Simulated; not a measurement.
We consider Ta2GaC (P6₃/mmc, No. 194, 8 atoms in the cell; start mp-1025427), described by PBE (PAW).

Settings: plane-wave cutoff 520 eV, scalar-relativistic PAW data made under PBE.

Cell (relaxed at this level):

```cif
data_C2Ga2Ta4
_chemical_formula_sum 'Ta4 Ga2 C2'
_space_group_name_H-M_alt 'P 1'
_space_group_IT_number 1
_cell_length_a 3.12466
_cell_length_b 3.12466
_cell_length_c 13.63047
_cell_angle_alpha 90.000
_cell_angle_beta 90.000
_cell_angle_gamma 120.000
loop_
_space_group_symop_operation_xyz
  'x, y, z'
loop_
_atom_site_label
_atom_site_type_symbol
_atom_site_fract_x
_atom_site_fract_y
_atom_site_fract_z
_atom_site_occupancy
Ta1 Ta 0.33333 0.66667 0.59016 1
Ta2 Ta 0.66667 0.33333 0.40984 1
Ta3 Ta 0.66667 0.33333 0.09016 1
Ta4 Ta 0.33333 0.66667 0.90984 1
Ga1 Ga 0.33333 0.66667 0.25000 1
Ga2 Ga 0.66667 0.33333 0.75000 1
C1 C 0.00000 0.00000 0.00000 1
C2 C 0.00000 0.00000 0.50000 1
```

Problem. Predict the bulk modulus B0.

Solution. 
bulk modulus B0: 195 GPa

Note: the bulk modulus is −V dP/dV from two relaxed cells at ±2 % in volume; the relaxation could not lower the start's symmetry, so the cell can be a saddle point above a distorted one.

Spin–orbit coupling is not included.

Static lattice: no zero-point or thermal effects.

Cost on a shared machine: very roughly 8 core-minutes.

A start named mp-… is a Materials Project structure, which need not be a measured phase.
